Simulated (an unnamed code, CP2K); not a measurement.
A CP2K input for a self-consistent single point of CaAlSiH (P1, 4 atoms in the cell) (DFT LDA (Pade form), GPW, DZVP-MOLOPT-SR-GTH basis, GTH-PADE potentials (GTH_POTENTIALS)):

```
&GLOBAL
  PROJECT caalsih
  RUN_TYPE ENERGY_FORCE
  PRINT_LEVEL LOW
&END GLOBAL
&FORCE_EVAL
  METHOD Quickstep
  STRESS_TENSOR ANALYTICAL
  &DFT
    BASIS_SET_FILE_NAME BASIS_MOLOPT
    POTENTIAL_FILE_NAME GTH_POTENTIALS
    &QS
      METHOD GPW
      EPS_DEFAULT 1E-10
    &END QS
    &MGRID
      CUTOFF 500
      REL_CUTOFF 40
      NGRIDS 5
    &END MGRID
    &SCF
      SCF_GUESS ATOMIC
      EPS_SCF 1E-7
      MAX_SCF 100
      ADDED_MOS 4
      &DIAGONALIZATION
        ALGORITHM STANDARD
      &END DIAGONALIZATION
      &MIXING
        METHOD BROYDEN_MIXING
        ALPHA 0.4
        NBUFFER 12
        BETA 1.5
      &END MIXING
      &SMEAR ON
        METHOD FERMI_DIRAC
        ELECTRONIC_TEMPERATURE [K] 232.09
      &END SMEAR
    &END SCF
    &KPOINTS
      SCHEME MONKHORST-PACK 8 8 6
      GAMMA_CENTERED T
    &END KPOINTS
    &XC
      &XC_FUNCTIONAL PADE
      &END XC_FUNCTIONAL
    &END XC
    &PRINT
      &MO
        EIGENVALUES T
        OCCUPATION_NUMBERS T
        NDIGITS 8
        FILENAME mo
        &EACH
          QS_SCF 0
        &END EACH
        ADD_LAST NUMERIC
      &END MO
      &MULLIKEN OFF
      &END MULLIKEN
    &END PRINT
  &END DFT
  &SUBSYS
    &CELL
      ABC 4.14328000 4.14328023 4.69823000
      ALPHA_BETA_GAMMA 90.00000000 90.00000000 119.99999817
      PERIODIC XYZ
    &END CELL
    &COORD
      SCALED
      Ca      -0.00467500    -0.00099900     0.99846400
      Al       0.66927500     0.32921600     0.45867900
      Si       0.33189900     0.66751800     0.56723500
      H        0.67016800     0.33759800     0.08232200
    &END COORD
    &KIND Ca
      BASIS_SET DZVP-MOLOPT-SR-GTH-q10
      POTENTIAL GTH-PADE-q10
    &END KIND
    &KIND Al
      BASIS_SET DZVP-MOLOPT-SR-GTH-q3
      POTENTIAL GTH-PADE-q3
    &END KIND
    &KIND Si
      BASIS_SET DZVP-MOLOPT-SR-GTH-q4
      POTENTIAL GTH-PADE-q4
    &END KIND
    &KIND H
      BASIS_SET DZVP-MOLOPT-SR-GTH-q1
      POTENTIAL GTH-PADE-q1
    &END KIND
  &END SUBSYS
  &PRINT
    &FORCES ON
    &END FORCES
    &STRESS_TENSOR ON
    &END STRESS_TENSOR
  &END PRINT
&END FORCE_EVAL
```

Task: Translate this input to the unnamed code.

Result: One input that does it (others would too):

Unnamed-code input:
```yaml
# CaAlSiH
crystal:
  lattice:
    - [4.143280, 0.000000, 0.000000]
    - [-2.071640, 3.588186, 0.000000]
    - [0.000000, 0.000000, 4.698230]
  atoms:
    - { symbol: Ca, position: [-0.004675, -0.000999, 0.998464] }
    - { symbol: Al, position: [0.669275, 0.329216, 0.458679] }
    - { symbol: Si, position: [0.331899, 0.667518, 0.567235] }
    - { symbol: H, position: [0.670168, 0.337598, 0.082322] }
basis:
  ecutwfc: 30.9 Ry
kpoints:
  mp_grid: { grid: [8, 8, 6] }
hamiltonian:
  xc: lda
  pseudopotentials: { paw: { folder: ./paw }, kind: paw }
scf:
  occupations: { method: fermi_dirac, width: 0.0015 Ry }
output:
  forces: true
  eigenvalues: true
  stress: true
```

Basis, cutoffs, solver keys and any potentials are the target program's own. This input uses DFT, LDA (PW92), plane waves, PAW files made with PBE. LDA parametrisations can differ slightly between programs. The width in Ry is rounded to four decimals.

The starting cell comes from a database of computed structures (which also holds hypothetical and non-ambient phases and stackings), without a prior relaxation at this level. Its atoms were displaced at random from the sites of space group no. 156.
